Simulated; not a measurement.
# fcc Al (1 1 0) on B20 RuSi (1 1 0) (film strained to the substrate, started from cuts of the bulks and a machine-learned relaxation; slabs Si16Ru14 and Al24, which can lie off the formulas)

A periodic stack without vacuum, fcc Al (1 1 0) on B20 RuSi (1 1 0) (film strained to the substrate, started from cuts of the bulks and a machine-learned relaxation; slabs Si16Ru14 and Al24, which can lie off the formulas): substrate slab Si16Ru14, film Al24, surface cells [[0, 1], [-1, 0]] and [[-1, 2], [-1, -1]], film strained by -4.3 and -4.3 %, outermost planes RuSi/RuSi and Al/Al as cut, which need not be the usual terminations and can put a slab off its formula.

The start was prepared with a machine-learned potential, and the result is one local minimum, with the in-plane cell held and forces under 0.04 eV/Å; the film can end far from its bulk form.

Method: PBE (plane waves to 420 eV, PAW). Spin–orbit coupling is left out; the runs are not spin-polarised; PBE gaps are too small against experiment. Its k-point mesh 4×6×1, Fermi–Dirac width 0.05 eV.

interface area: 31.7 Å²
period: 25.26 Å
heights between the nearest atoms of the two slabs at the two interfaces: 0.83 and 0.76 Å
Al–Si contacts across the interfaces within 1.22 times the sum of covalent radii: 11, mean 2.66 Å
Al–Ru contacts across the interfaces within 1.22 times the sum of covalent radii: 10, mean 2.71 Å

```yaml
crystal:
  lattice:
    - [6.69813, -0.00002, 0.07610]
    - [0.00030, 4.73651, -0.01338]
    - [-1.92702, -2.03499, 25.24087]
  atoms:
    - { symbol: Si, position: [0.99020, 0.73100, 0.10041] }
    - { symbol: Si, position: [0.86946, 0.14649, 0.02979] }
    - { symbol: Si, position: [0.32947, 0.38281, 0.05957] }
    - { symbol: Si, position: [0.55467, 0.90839, 0.07292] }
    - { symbol: Ru, position: [0.68788, 0.43824, 0.09176] }
    - { symbol: Ru, position: [0.18637, 0.89783, 0.02791] }
    - { symbol: Si, position: [0.51573, 0.79414, 0.22906] }
    - { symbol: Si, position: [0.42358, 0.26106, 0.16546] }
    - { symbol: Si, position: [0.84028, 0.45531, 0.18508] }
    - { symbol: Si, position: [0.09878, 0.96338, 0.20615] }
    - { symbol: Ru, position: [0.22222, 0.50261, 0.23047] }
    - { symbol: Ru, position: [0.72050, 0.97524, 0.16235] }
    - { symbol: Ru, position: [0.33356, 0.72070, 0.13412] }
    - { symbol: Ru, position: [0.07814, 0.22500, 0.12787] }
    - { symbol: Si, position: [0.04851, 0.84895, 0.36118] }
    - { symbol: Si, position: [0.95615, 0.32441, 0.29559] }
    - { symbol: Si, position: [0.37485, 0.51118, 0.31944] }
    - { symbol: Si, position: [0.62766, 0.02096, 0.33865] }
    - { symbol: Ru, position: [0.75263, 0.56400, 0.36145] }
    - { symbol: Ru, position: [0.24928, 0.03146, 0.29585] }
    - { symbol: Ru, position: [0.86117, 0.77665, 0.26315] }
    - { symbol: Ru, position: [0.61015, 0.27515, 0.26102] }
    - { symbol: Si, position: [0.59481, 0.83213, 0.49429] }
    - { symbol: Si, position: [0.47979, 0.37291, 0.42783] }
    - { symbol: Si, position: [0.90812, 0.58628, 0.45108] }
    - { symbol: Si, position: [0.14467, 0.09170, 0.47304] }
    - { symbol: Ru, position: [0.26339, 0.61945, 0.49492] }
    - { symbol: Ru, position: [0.78101, 0.09118, 0.43024] }
    - { symbol: Ru, position: [0.39461, 0.83657, 0.39752] }
    - { symbol: Ru, position: [0.13767, 0.33308, 0.39271] }
    - { symbol: Al, position: [0.71805, 0.54463, 0.62161] }
    - { symbol: Al, position: [0.05953, 0.23171, 0.61774] }
    - { symbol: Al, position: [0.36278, 0.80452, 0.60264] }
    - { symbol: Al, position: [0.79608, 0.26637, 0.52789] }
    - { symbol: Al, position: [0.97945, 0.76453, 0.55539] }
    - { symbol: Al, position: [0.41291, 0.26878, 0.55587] }
    - { symbol: Al, position: [0.42056, 0.92405, 0.73507] }
    - { symbol: Al, position: [0.75340, 0.59507, 0.73760] }
    - { symbol: Al, position: [0.08568, 0.26059, 0.73535] }
    - { symbol: Al, position: [0.40156, 0.39699, 0.67719] }
    - { symbol: Al, position: [0.72815, 0.06565, 0.67368] }
    - { symbol: Al, position: [0.07348, 0.74657, 0.67369] }
    - { symbol: Al, position: [0.12338, 0.31361, 0.85965] }
    - { symbol: Al, position: [0.44829, 0.96475, 0.85697] }
    - { symbol: Al, position: [0.79049, 0.64161, 0.85747] }
    - { symbol: Al, position: [0.10518, 0.78664, 0.79569] }
    - { symbol: Al, position: [0.43448, 0.44855, 0.79698] }
    - { symbol: Al, position: [0.77112, 0.11592, 0.79618] }
    - { symbol: Al, position: [0.77954, 0.62958, 0.99778] }
    - { symbol: Al, position: [0.14161, 0.37237, 0.97220] }
    - { symbol: Al, position: [0.48997, 0.01722, 0.97252] }
    - { symbol: Al, position: [0.79863, 0.16450, 0.91455] }
    - { symbol: Al, position: [0.12770, 0.83798, 0.91986] }
    - { symbol: Al, position: [0.47856, 0.49955, 0.91689] }
```
